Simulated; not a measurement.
Take MgB2 (space group P6/mmm, No. 191; a = 3.075 Å, c = 3.525 Å; relaxed with 0.1 eV smearing) as the base.

(Cell as relaxed with PBE.)

Levels (PAW): PBE (420 eV, no SOC); r2SCAN (500 eV, without spin-orbit coupling).

Each level relaxes its own structure.

```json
[
 {"base": "volume per atom", "PBE": "9.62 Å³", "r2SCAN": "9.55 Å³"},
 {"base": "lattice parameter a", "PBE": "5.811 bohr", "r2SCAN": "5.799 bohr"},
 {"base": "band gap", "PBE": "zero", "r2SCAN": "zero"}
]
```

Modification: every lattice vector is stretched by 4.79 %; the atoms relax in the strained cell.

| quantity | PBE | r2SCAN |
|---|---|---|
| energy relative to the base (free energy F) | +83 meV/atom | +86 meV/atom |
| pressure (mean of the normal stresses, compression positive) | -16.5 GPa | -17.1 GPa |
| band gap | zero | zero |

PBE's energy relative to the base lies 2.3 meV/atom below r2SCAN's; PBE's pressure lies 0.6 GPa above r2SCAN's; the two agree on the band gap. Neither level is exact; r2SCAN is the comparison here, not a measurement.

No phonon test of stability was made. The final runs are not spin-polarised.
